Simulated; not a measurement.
Step by step: energy of one form of CrPbO3 over another

We look at the energy of one form of CrPbO3 over another. The value is E(A) − E(B), in meV per atom.

A: CrPbO3 (P1), 40 atoms in the cell; this is a distorted 2 × 2 × 2 cell of the same perovskite as B, built by hand, that this text hasn't matched to a measured one; metallic (partly filled levels) with r2SCAN; spin state with r2SCAN: moments up on 4 and down on 4 atoms, net moment 0.5 μB a cell. Conventional cell: a = 7.664 Å, b = 7.710 Å, c = 7.720 Å, α = 90.03°, β = 90.07°, γ = 90.12°.

B: CrPbO3 (cubic perovskite, Pm-3m), 5 atoms in the cell; this is a cell whose start was taken from, or built on, an entry of a structure database, and that this text hasn't matched to a measured one; metallic (partly filled levels) with r2SCAN; spin state with r2SCAN: net moment 2.0 μB a cell.
```xyz
5
Lattice="3.8485 0.0000 0.0000 0.0000 3.8485 0.0000 0.0000 0.0000 3.8485" Properties=species:S:1:pos:R:3 pbc="T T T"
Cr     0.0000     0.0000     0.0000
Pb     1.9242     1.9242     1.9242
O      0.0000     0.0000     1.9242
O      1.9242     0.0000     0.0000
O      0.0000     1.9242     0.0000
```

Setting: static, neutral cells (PAW) whose structures rest at the r2SCAN level. The program runs with its default PAW set. Other levels take these structures. The lattices are those relaxed with r2SCAN, so at other levels the solids can be strained, which adds to the spread. Larger cells are relaxed on a coarser mesh till forces fall under 0.03 eV/Å, which some starts already meet. A dispersion term (D3(BJ), or D4 for r2SCAN) was computed beside these levels and is taken off wherever the name lacks it. The PAW files were made for PBE and serve at the other functionals too. Space groups of crystals are read within 0.01 Å. The runs are scalar-relativistic, without spin-orbit coupling. No Hubbard U is applied. No search over spin orders was made beyond those shown. Where moments are parallel, another order may lie lower. The spin orders are those of the cells' starts and needn't be alike or lowest, so the difference mixes spin order with structure: A has antiparallel moments and B parallel ones. It may be mostly magnetic and doesn't rank the two structures at one spin order.

Total energies of the cells in eV, at zero smearing width. They compare only within one column; the weights balance every element.

```csv
cell,atoms,weight,r2SCAN,r2SCAN+D4
A: CrPbO3 (P1),40,+1,-136081.31632,-136086.18903
B: CrPbO3 (cubic perovskite),5,−8,-17010.21062,-17010.82059
```

r2SCAN: (-136081.31632) − 8 × (-17010.21062) = 0.369 eV; dividing by 40 atoms gives 9 meV/atom.

r2SCAN+D4: (-136086.18903) − 8 × (-17010.82059) = 0.376 eV; dividing by 40 atoms gives 9 meV/atom.
